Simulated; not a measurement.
Start from HfSiO₄ (space group I4_1/amd, No. 141).

```xyz
12
Lattice="-3.2910 3.2910 2.9857 3.2910 -3.2910 2.9857 3.2910 3.2910 -2.9857" Properties=species:S:1:pos:R:3 pbc="T T T"
O      3.2910     2.0758    -1.0756
O      3.2910     1.2152     2.5685
O      3.2910    -1.2152     2.5685
O      0.0000     1.2152     1.9101
O      1.2152     0.0000     4.0613
O      4.5062     0.0000     0.4172
O      2.0758     0.0000     0.4172
O      2.0758     3.2910     1.0756
Si     0.0000     0.0000     2.9857
Si     3.2910     0.0000     1.4929
Hf     0.0000     3.2910     1.4929
Hf     0.0000     0.0000     0.0000
```

Method: r2SCAN, PAW, cutoff 500 eV, without spin-orbit coupling or spin polarisation (non-magnetic).

Base values:

```
Property                  Result
-------------------  -----------
Lattice parameter a  12.438 bohr
c/a ratio                  0.907
```

The change: every Si is replaced by Pd; the structure is relaxed again.

Tabulated Pauling electronegativity and covalent radius: Si 1.90, 1.11 Å; Pd 2.20, 1.39 Å.

Q: Estimate the effect on the lattice parameter a.

A: The lattice parameter a increases by 0.1095 bohr (12.438 bohr → 12.548 bohr).

Q: What does the calculation give for the c/a ratio after the change?

A: The c/a ratio increases by 0.1055, from 0.907 to 1.013.

Magnetic states were not tried; four-coordinate Pd(IV) has a partly filled d shell, so a magnetic state could lie lower and have a different cell shape. Whether these cells are dynamically stable was not tested. As relaxed here, HfPdO4 is a hypothetical phase, not in the database extracts checked.
